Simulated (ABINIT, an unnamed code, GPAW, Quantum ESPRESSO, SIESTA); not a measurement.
One structure in several programs: Mo₃Si (Pm-3n, 8 atoms in the cell)

Self-consistent single point.

```
Mo3Si
1.0
    4.93890     0.00000     0.00000
    0.00000     4.93890     0.00000
    0.00000     0.00000     4.93890
Si Mo
2 6
Direct
  0.50000   0.50000   0.50000
  0.00000   0.00000   0.00000
  0.25000   0.00000   0.50000
  0.50000   0.25000   0.00000
  0.50000   0.75000   0.00000
  0.75000   0.00000   0.50000
  0.00000   0.50000   0.75000
  0.00000   0.50000   0.25000
```

All programs got the same cell, k-point mesh and kind of occupations (in the unnamed code's words: kpoints.mp_grid.grid = 5 5 5; scf.occupations.method = gaussian; scf.occupations.width = 0.0147 Ry); potentials, basis and cutoffs are each program's usual ones.

| code | model | pressure (GPa) | k-points | cutoff |
|---|---|---|---|---|
| Quantum ESPRESSO | PBE, GBRV 1.5 ultrasoft (PBE) pseudopotentials | -5.64 | 10 | 40 Ry |
| GPAW | PBE, GPAW PAW datasets PBE (gpaw-data 1.0.1) | -5.24 | 10 | 600 eV |
| unnamed code | PBE, PAW files | -5.23 | 10 | 30.9 Ry |
| SIESTA | GGA PBE, numerical atomic orbitals TZP, PseudoDojo PBE standard norm-conserving potentials (rewritten from UPF to PSML) | -4.27 | 63 | grid 300 Ry |
| ABINIT | PBE, norm-conserving pseudopotentials (PseudoDojo nc-sr-05 PBE standard) | -5.00 | 10 | 1088 eV |

The spread over the programs that give each value: pressure about 1.4 GPa.

The starting cell has typed, rounded lattice constants, without a prior relaxation at this level. Its lattice was rescaled by a random factor within 2.5 % of one. On the unnamed code's run: Spin polarisation is off. In the base run, with a pressure of about -5 GPa the cell is away from its equilibrium volume at this level.

Q: Why do the programs differ, and what cannot be compared?

A: Differences of this kind can come from the potentials, where these differ, and from what each basis and cutoff leave unconverged. The zero of total energies and Fermi levels follows the potentials and each program's conventions, so they are not compared here. SIESTA uses small atom-centred bases, whose incompleteness enters pressures, forces and empty levels differently from a plane-wave cutoff. The unnamed code's pressure is given at a fixed set of plane waves, as the other plane-wave codes print theirs; with its correction for the finite basis it is -5.19 GPa. The programs reduce the same mesh by symmetry to different extents, which changes the work and not the result.

Left out of this page: Elk and FLEUR (not drawn, or without a comparable value).

The unnamed code is a program for electronic structure.

Keys are those of the unnamed code.
